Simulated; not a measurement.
**Several settings converged on CaB6 (P4mm, 7 atoms in the cell)**

```xyz
7
Lattice="4.1707 0.0000 0.0000 0.0000 4.1707 0.0000 0.0000 0.0000 4.1707" Properties=species:S:1:pos:R:3 pbc="T T T"
Ca     0.0000     0.0000     0.0500
B      3.3283     2.0854     2.0854
B      2.0854     0.8425     2.0854
B      2.0854     3.3283     2.0854
B      0.8425     2.0854     2.0854
B      2.0854     2.0854     3.3283
B      2.0854     2.0854     0.8425
```

Base method: PBE (plane waves, PAW).

Base settings: basis.ecutwfc = 30.9 Ry; kpoints.mp_grid.grid = 6 6 6; hamiltonian.xc = pbe; hamiltonian.pseudopotentials = {kind: paw} (the program's default PAW files); scf.occupations.method = fermi_dirac; scf.occupations.width = 0.0037 Ry.

The count of work is k-points × plane waves × bands × iterations; it is no time. 

**The width of Fermi-Dirac smearing**

In this ladder: kpoints.mp_grid.grid = 10 10 10.

Narrow widths need finer meshes than wide ones, so the last steps can hold mesh noise.

Only quantities that move along the ladder and can be compared are tabulated; pressure and forces are left out, as mesh noise rules them at narrow widths.

| scf.occupations.width | free energy less the last step's (meV/atom) | energy extrapolated to zero width less the last step's (meV/atom) |
|---|---|---|
| 0.0735 Ry | -206.20 | 90.57 |
| 0.0367 Ry | -26.61 | 12.19 |
| 0.022 Ry | -6.20 | 2.30 |
| 0.0147 Ry | -2.06 | 0.65 |
| 0.0073 Ry | -0.29 | 0.06 |
| 0.0037 Ry | 0.00 | 0.00 |

Widest scf.occupations.width that holds the energy extrapolated to zero width within 2 meV/atom of the last step, with all finer ones: 0.0147 Ry; the step before is off by 2.3 meV/atom.

Widest scf.occupations.width that holds the free energy within 1 meV/atom of the last step, with all finer ones: 0.0073 Ry; the step before is off by 2.1 meV/atom.

**The width of Methfessel-Paxton smearing**

In this ladder: kpoints.mp_grid.grid = 10 10 10; scf.occupations.method = methfessel_paxton.

Narrow widths need finer meshes than wide ones, so the last steps can hold mesh noise.

Only quantities that move along the ladder and can be compared are tabulated; pressure and forces are left out, as mesh noise rules them at narrow widths.

| scf.occupations.width | free energy less the last step's (meV/atom) |
|---|---|
| 0.0735 Ry | 6.06 |
| 0.0367 Ry | 0.66 |
| 0.022 Ry | 0.11 |
| 0.0147 Ry | -0.01 |
| 0.0073 Ry | 0.00 |
| 0.0037 Ry | 0.00 |

Widest scf.occupations.width that holds the free energy within 5 meV/atom of the last step, with all finer ones: 0.0367 Ry; the step before is off by 6.1 meV/atom.

**The mesh under tetrahedron occupations**

In this ladder: scf.occupations.method = tetrahedron; scf.occupations.width = default.

Only quantities that move along the ladder and can be compared are tabulated.

```tsv
kpoints.mp_grid.grid	free energy less the last step's (meV/atom)	pressure (GPa)	largest difference of a force vector from the last step's (eV/Å)	gap on the mesh (eV)	count of work / last
4 4 4	6.59	-2.61	0.180	0.058	0.034
5 5 5	1.81	-2.34	0.040	0.092	0.033
6 6 6	0.22	-2.46	0.058	0.086	0.073
8 8 8	-0.07	-2.41	0.022	0.061	0.14
10 10 10	-0.06	-2.39	0.008	0.039	0.23
12 12 12	-0.02	-2.38	0.001	0.027	0.36
15 15 15	-0.01	-2.38	0.001	0.035	0.52
18 18 18	0.00	-2.38	0.000	0.035	1.0
```

Coarsest kpoints.mp_grid.grid that holds the forces within 0.01 eV/Å of the last step, with all finer ones: 10 10 10, at 0.23 of the last step's count of work; the step before is off by 0.022 eV/Å.

Coarsest kpoints.mp_grid.grid that holds the free energy within 5 meV/atom of the last step, with all finer ones: 5 5 5, at 0.033 of the last step's count of work; the step before is off by 6.6 meV/atom.

Coarsest kpoints.mp_grid.grid that holds the pressure within 0.05 GPa of the last step, with all finer ones: 8 8 8, at 0.14 of the last step's count of work; the step before is off by 0.08 GPa.

The gap on the mesh jumps up and down from mesh to mesh; it is no smooth measure of convergence.

On the base run: the starting cell has typed, rounded lattice constants, without a prior relaxation at this level. Its lattice was rescaled by up to half a per cent. One atom was moved a little off its site on purpose. The program's pressure includes its estimate of the finite-basis (Pulay) stress.

Left out of this page: 4 runs of the series outside the window shown, repeating another row's setting, or not comparable.

Keys are those of the program.
